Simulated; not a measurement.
# What 6 layers does to Zr

Start from Zr in the hcp (Mg type) structure (space group P6_3/mmc, No. 194; a = 3.231 Å, c = 5.173 Å). Axes: x lies along a and z along c of the hexagonal cell.

Modification: a free-standing slab of 6 layers (6 atoms, 1 a layer) is cut normal to the z axis, with 15 Å of vacuum and the in-plane cell held at bulk.

Calculations: PBE (PAW, without spin-orbit coupling). Settings: 17×17×1 k-points, 0.05 eV Fermi–Dirac smearing, for the changed cell.

Layer's space group (with vacuum): P-3m1 (No. 164)
Shortest interatomic distance: 306.0 pm (base 318.9 pm)
Band gap: zero (base zero)
Excess energy per area of both faces (slab less bulk energy over the cell's area: twice a surface energy): 3.2 J/m² (uncertain by up to 0.1 J/m²)
Thickness between the outermost nuclei: 12.70 Å
Change of the spacing d12 from its bulk value of 2.587 Å: -6.2 %
Change of the spacing d23 from its bulk value of 2.587 Å: +1.7 %

The excess energy carries the mismatch between the slab's and the bulk's meshes. No phonon test of stability was made. The final runs are not spin-polarised.
